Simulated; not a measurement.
Starting structure for B on the (111) surface of silicon (2x2 Si adatom at T4; a constructed slab, bottom: 4 H on 4 bottom sites), one in a cell of 52 Å², started at the site 'bridge Si-Si (span 4.5 Å)'.

```xyz
38
Lattice="7.7357 0.0000 0.0000 -3.8679 6.6994 0.0000 0.0000 0.0000 32.5000" Properties=species:S:1:pos:R:3 pbc="T T T"
Si     0.0000     0.0000    11.0928
Si     3.8679     0.0000    11.0928
Si    -1.9339     3.3497    11.0928
Si     1.9339     3.3497    11.0928
Si     0.0000     2.2331    11.8824
Si     3.8679     2.2331    11.8824
Si    -1.9339     5.5828    11.8824
Si     1.9339     5.5828    11.8824
Si     0.0064     2.2294    14.2572
Si     3.8615     2.2294    14.2572
Si    -1.9339     5.5902    14.2572
Si     1.9339     5.5828    14.2094
Si     1.9339     1.1166    15.0832
Si     5.8018     1.0932    15.0165
Si     0.0202     4.4779    15.0165
Si     3.8476     4.4779    15.0165
Si     1.9339     1.1166    17.4731
Si     5.8018     1.0370    17.3839
Si     0.0689     4.5060    17.3839
Si     3.7990     4.5060    17.3839
Si     0.0075     0.0044    18.2985
Si     3.8603     0.0044    18.2985
Si    -1.9339     3.3497    17.7947
Si     1.9339     3.3410    18.2985
Si    -0.1315    -0.0759    20.7135
Si     3.9994    -0.0759    20.7135
Si    -1.9339     3.3497    20.0836
Si     1.9339     3.5016    20.7135
Si    -0.0980     2.2897    21.2124
Si     3.9659     2.2897    21.2124
Si    -1.9339     5.4696    21.2124
Si     1.9339     5.5828    21.8547
H      0.0065     0.0037     9.5890
H      3.8614     0.0037     9.5890
H     -1.9339     3.3497     9.5890
H      1.9339     3.3422     9.5890
Si    -1.9339     3.3497    22.5159
B      0.0000     4.4662    23.2959
```

These are PBE (plane waves to 420 eV, PAW) values and carry that method's errors.

Model: 38-atom slab, 12.9 Å thick at the start with caps and adatoms under the adsorbate (thin: gaps and levels are the slab's own), 3x3x1 mesh, Fermi-Dirac 0.01 eV, dipole correction, 20 atoms held, the rest relaxed; symmetry of the start imposed; spin-polarised, no spin-orbit, no U, no dispersion correction. Held atoms (counted from 1): 1, 2, 3, 4, 5, 6, 7, 8, 9, 10, 11, 12, 13, 14, 15, 16, 33, 34, 35, 36.

Which atoms move most when this structure relaxes, how far, and what energy is gained?

the energy falls by 2.29 eV; the adsorbate ended below the top plane of the host. The run ends with a moment of 1.0 μB a cell. At the end it is bonded to 2 Si. In PBE it is, or lies within 0.03 eV of, the lowest of the starts that converged. Moves over a fifth of the largest (Å, atoms counted from 1):

```json
[
 {"atom": "Si37", "Δx": "1.01", "Δy": "0.58", "Δz": "0.80"},
 {"atom": "B38", "Δx": "0.63", "Δy": "0.36", "Δz": "-0.67"},
 {"atom": "Si32", "Δx": "-0.01", "Δy": "0.00", "Δz": "-0.51"},
 {"atom": "Si25", "Δx": "0.24", "Δy": "0.14", "Δz": "0.26"},
 {"atom": "Si29", "Δx": "0.01", "Δy": "0.19", "Δz": "0.22"},
 {"atom": "Si31", "Δx": "0.17", "Δy": "-0.08", "Δz": "0.22"}
]
```

Path of the relaxation:

| step | E − E_final (eV) | largest force component (eV/Å) |
|---|---|---|
| 1 | 2.287 | 1.485 |
| 2 | 1.836 | 1.085 |
| 4 | 0.864 | 0.522 |
| 5 | 0.568 | 0.664 |
| 7 | 0.119 | 0.347 |
| 8 | 0.028 | 0.169 |
| 11 | 0.001 | 0.075 |
| 12 | 0.000 | 0.014 |
